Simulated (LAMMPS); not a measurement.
One set-up with several potentials: Al (fcc), a cell about 110 Å long along the (001) normal with half to two thirds of it melted and the whole then held at 750 K and zero normal pressure.

Interatomic potentials used:
- EAM-type AlCu.adp: classical MD, pair style adp, file AlCu.adp (LAMMPS); Apostol and Mishin, Phys Rev B 83, 054116 (2011)
- MEAM AlSiMgCuFe.meam: classical MD, pair style meam, file AlSiMgCuFe.meam (LAMMPS); Jelinek, Groh, Horstemeyer, Houze, Kim, Wagner, Moitra and Baskes, Phys Rev B, 85, 245102 (2012)
- MEAM MoCoNiVFeAlCr_2nn.meam: classical MD, pair style meam, file MoCoNiVFeAlCr_2nn.meam (LAMMPS); Wang, J., Kwon, H., Kim, H.S. et al. A neural network model for high entropy alloy design. npj Comput Mater 9, 60 (2023).

```json
[
 {"potential": "EAM-type AlCu.adp", "speed": "86 ± 9 m/s", "direction": "the crystal grows", "rough cost (ms per atom and simulated ps)": "1 to 3"},
 {"potential": "MEAM AlSiMgCuFe.meam", "speed": "9.1 ± 0.4 m/s", "direction": "the crystal grows", "rough cost (ms per atom and simulated ps)": "3 to 10"},
 {"potential": "MEAM MoCoNiVFeAlCr_2nn.meam", "speed": "150 ± 13 m/s", "direction": "the crystal grows", "rough cost (ms per atom and simulated ps)": "3 to 10"}
]
```

Costs are rough: whole-run CPU time with set-up and analysis, from shared machines, in bands a factor of about three wide.

Uncertainties are statistical and leave out the potential's own error.
